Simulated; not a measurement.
A short convergence ladder for K2PtC2 (P-3m1, 5 atoms in the cell)

```
CELL_PARAMETERS angstrom
      5.12293     0.00000     0.00000
     -2.56146     4.43658     0.00000
      0.00000     0.00000     5.17896
ATOMIC_POSITIONS crystal
  K  0.33333 0.66667 0.77824
  K  0.66667 0.33333 0.22176
  Pt 0.00000 0.00000 0.50000
  C  0.00000 0.00000 0.87789
  C  0.00000 0.00000 0.12211
```

Base method: LDA (PW92), default PAW files made with PBE (plane waves).

Base settings: basis.ecutwfc = 30.9 Ry; kpoints.mp_grid.grid = 6 6 5; hamiltonian.xc = lda; hamiltonian.pseudopotentials = {kind: paw} (the program's default PAW files); scf.occupations.method = fixed.

Core times come from one kind of shared machine, to one figure; runs under 30 s give none.

**Zone-centre phonons against the cutoff**

In this ladder: phonons.method = dfpt; phonons.dielectric = true; phonons.rigid_motions = translations.

The mesh stays at the base's, so the ladder's end is converged at best in this setting alone.

Frequencies are those of the unrelaxed cell, without the LO-TO term of polar crystals.

Only quantities that move along the ladder and can be compared are tabulated.

ε∞ and Born charges come from denser meshes that the program picks itself.

```csv
basis.ecutwfc,highest zone-centre frequency (cm⁻¹),lowest optical frequency (cm⁻¹),largest Born charge (mean of the diagonal) (e),mean ε∞,core time / last (rough)
15.4 Ry,1768.5,44.6,2.201,6.898,0.7
18.4 Ry,1795.9,50.0,2.128,7.759,0.5
26.1 Ry,1832.5,51.2,2.196,7.935,1
30.9 Ry,1831.5,50.9,2.198,7.940,1
```

Coarsest basis.ecutwfc that holds the highest zone-centre frequency within 5 cm⁻¹ of the last step, with all finer ones: 26.1 Ry; the step before is off by 36 cm⁻¹.

Coarsest basis.ecutwfc that holds the largest Born charge (mean of the diagonal) within 0.01 e of the last step, with all finer ones: 26.1 Ry; the step before is off by 0.070 e.

Coarsest basis.ecutwfc that holds the mean ε∞ within 0.01 of the last step, with all finer ones: 26.1 Ry; the step before is off by 0.18.

On the base run: the starting cell comes from a database of computed structures (which also holds hypothetical and non-ambient phases and stackings), without a prior relaxation at this level. Its lattice was rescaled by up to half a per cent.

Keys are those of the program.
